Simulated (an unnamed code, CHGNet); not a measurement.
## ZrO₂ (P4₂/nmc, No. 137; high-temperature phase): properties by level of theory

| level (code) | equilibrium lattice constant a (Å) | lattice parameter c (Å) |
|---|---|---|
| CHGNet-r²SCAN | 3.607 | 5.225 |
| LDA (unnamed code) | ? | ? |
| PBE-D3(BJ) (unnamed code) | 3.601 | 5.223 |
| PBE-D4 (unnamed code) | 3.603 | 5.236 |
| rVV10 (unnamed code) | ? | 5.292 |

Question: What belongs in the gaps?

Answer: 
- LDA (unnamed code), equilibrium lattice constant a (Å): 3.557
- LDA (unnamed code), lattice parameter c (Å): 5.112
- rVV10 (unnamed code), equilibrium lattice constant a (Å): 3.637

The unnamed code's density-functional and Hartree–Fock values are scalar-relativistic unless marked +SOC, with PAW data made under PBE.

The computed numbers hold no vibrational or temperature effects.
